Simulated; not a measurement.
A 48-atom cell of B on the Ti site in hcp Ti, charge 0, off equilibrium (a step of a relaxation). The numbers are results of PBE, PAW (plane waves to 420 eV), not measurements. 4×4×4 shifted k-points, no spin polarisation. The relaxation began from host sites. No random moves were made, so the site's symmetry is held.

```
48
Lattice="8.816 0.000 0.000 0.000 10.180 0.000 0.000 0.000 9.303" Properties=species:S:1:pos:R:3 pbc="T T T"
B      0.000     1.697     1.163
Ti     0.000     3.393     3.489
Ti     1.469     0.848     3.489
Ti     1.469     4.242     1.163
Ti     0.000     1.697     5.814
Ti     0.000     3.393     8.140
Ti     1.469     0.848     8.140
Ti     1.469     4.242     5.814
Ti     0.000     6.787     1.163
Ti     0.000     8.483     3.489
Ti     1.469     5.938     3.489
Ti     1.469     9.331     1.163
Ti     0.000     6.787     5.814
Ti     0.000     8.483     8.140
Ti     1.469     5.938     8.140
Ti     1.469     9.331     5.814
Ti     2.939     1.697     1.163
Ti     2.939     3.393     3.489
Ti     4.408     0.848     3.489
Ti     4.408     4.242     1.163
Ti     2.939     1.697     5.814
Ti     2.939     3.393     8.140
Ti     4.408     0.848     8.140
Ti     4.408     4.242     5.814
Ti     2.939     6.787     1.163
Ti     2.939     8.483     3.489
Ti     4.408     5.938     3.489
Ti     4.408     9.331     1.163
Ti     2.939     6.787     5.814
Ti     2.939     8.483     8.140
Ti     4.408     5.938     8.140
Ti     4.408     9.331     5.814
Ti     5.877     1.697     1.163
Ti     5.877     3.393     3.489
Ti     7.347     0.848     3.489
Ti     7.347     4.242     1.163
Ti     5.877     1.697     5.814
Ti     5.877     3.393     8.140
Ti     7.347     0.848     8.140
Ti     7.347     4.242     5.814
Ti     5.877     6.787     1.163
Ti     5.877     8.483     3.489
Ti     7.347     5.938     3.489
Ti     7.347     9.331     1.163
Ti     5.877     6.787     5.814
Ti     5.877     8.483     8.140
Ti     7.347     5.938     8.140
Ti     7.347     9.331     5.814
```

### Question
Which atoms (counted from 1) feel the largest forces, and how much energy is released by the end of this relaxation?

### Answer

```
atom     Fx     Fy     Fz  size (eV/Å)
----  -----  -----  -----  -----------
Ti17  -0.70   0.22   0.00         0.74
Ti33   0.70   0.22   0.00         0.74
Ti36   0.14  -0.71   0.00         0.73
Ti4   -0.14  -0.71   0.00         0.73
Ti39   0.45   0.26   0.50         0.72
Ti35   0.45   0.26  -0.50         0.72
Ti7   -0.45   0.26   0.50         0.72
Ti3   -0.45   0.26  -0.50         0.72
Ti12  -0.54   0.47   0.00         0.72
Ti44   0.54   0.47   0.00         0.72
Ti2    0.00  -0.52  -0.48         0.71
Ti6    0.00  -0.52   0.48         0.71
```
Relaxation lowers the energy by 0.68 eV.
